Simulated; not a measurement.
Functionals compared on the (100) surface of silicon, p(2x2) alternately buckled dimers (bottom of the slab: dihydride, held), in the program (plane waves, PAW). The structure was relaxed with PBE; the other rows are single points on it. Cutoff 420 eV (500 eV for r2SCAN).

Slab: 40 atoms, 10.7 Å thick at the start with caps and adatoms (thin: gaps and levels are the slab's own); k 4x4x1, smearing 0.025 eV, dipole-corrected; 16 atoms held, the rest relaxed; start symmetry kept, larger cells not searched; no spin, no spin-orbit, no U. In PBE it is, or lies within 0.01 eV a 1x1 cell of, the lowest of the 5 structures of its composition computed so far; subsurface sites and larger cells were not tried. These notes are the PBE run's.

```json
[
 {"functional": "PBE", "gap of the slab on its k-mesh (eV)": "0.26", "highest filled level below the top vacuum level (eV)": "5.18", "rough cost of the single point": "–"},
 {"functional": "r2SCAN", "gap of the slab on its k-mesh (eV)": "0.39", "highest filled level below the top vacuum level (eV)": "5.35", "rough cost of the single point": "roughly 5 core-minutes"}
]
```

The program is a quantum-chemistry and plane-wave code.
